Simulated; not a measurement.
## BeSe: response to strain and stress

Take BeSe in the zinc blende structure (space group F-43m, No. 216) as the base.

```xyz
2
Lattice="0.0000 2.5888 2.5888 2.5888 0.0000 2.5888 2.5888 2.5888 0.0000" Properties=species:S:1:pos:R:3 pbc="T T T"
Se     3.8832     3.8832     3.8832
Be     0.0000     0.0000     0.0000
```

Cartesian axes are those of the cell as printed.

Strains are applied to the cell and any free atomic positions relax; under stress the whole cell relaxes.

The values are results of DFT with PBE, PAW potentials and a 420 eV plane-wave cutoff, no spin-orbit coupling, earlier PAW set, not measurements.

Candidates:
(a) uniaxial stress, 5 GPa tension along x
(b) isotropic strain +0.61 %
(c) tensor shear ε_xy = −3.99 %

Base values:

Band gap: 2.67 eV

**Question.** Order them by band gap, lowest first.

**Answer.** (c) tensor shear ε_xy = −3.99 % (2.16 eV), (a) uniaxial stress, 5 GPa tension along x (2.49 eV), (b) isotropic strain +0.61 % (2.71 eV)

Beyond what the load breaks, stability against distortions was not tested.
